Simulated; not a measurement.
**Band gap of rock-salt oxides and chalcogenides of divalent metals: LDA against PBE**

unnamed code (plane waves, PAW); cells keep the symmetry of their structure type. The program is a plane-wave DFT code; potentials: the later of its two PAW sets. No spin-orbit coupling. PBE gaps are read at band edges searched over the zone in cells relaxed at that level, LDA gaps at band edges searched over the zone in cells relaxed at that level. The two cells differ, so the slope holds a volume effect too.

Here x stands for PBE gap and y for LDA gap.

| solid | PBE gap (eV) | LDA gap (eV) |
|---|---|---|
| BaTe | 1.66 | 1.36 |
| SrTe | 1.78 | 1.44 |
| CaSe | 2.08 | 1.71 |
| BaO | 2.10 | 1.68 |
| BaS | 2.23 | 1.91 |
| CaS | 2.38 | 1.97 |
| SrO | 3.33 | 3.12 |
| CaO | 3.66 | ? |
| MgO | 4.46 | 5.03 |

The 8 complete rows are fitted with a straight line, y against x. With u = x - 2.5, the rows have u = -0.8400, -0.7200, -0.4200, -0.4000, -0.2700, -0.1200, 0.8300, 1.9600. Means: u 0.0025000, y 2.277. About the means, the sum of products is 8.0814 and the sum of squares of u is 6.1782; the slope is their ratio. Least squares gives y = 2.274 + 1.3081·u. Residuals (row less fit): 0.185, 0.108, -0.015, -0.071, -0.011, -0.147, -0.240, 0.192; standard error 0.167 (degrees of freedom: 6). The slope is 1.31 with a standard error of 0.067.

What does the fit predict for y at x = 3.66, and how far is the calculated value from it?

u = 1.1600, so y = 2.274 + 1.3081 × 1.1600 = 3.791 eV. The calculation gives 3.45 eV, 0.341 eV below the prediction (9.3 % of the range of y in the table). The row lies between fitted rows. From the scatter of the fitted rows alone, a prediction at this place has a standard error of 0.193 eV, so the miss is 1.8 times that.

Spin-orbit coupling is left out, which can shift this property for BaTe, SrTe, CaSe. The rows are a random draw from the solids of this series computed here; series whose standard error about the line passes 12 to 30 % of the range of y, or with no trend, aren't shown in this form.
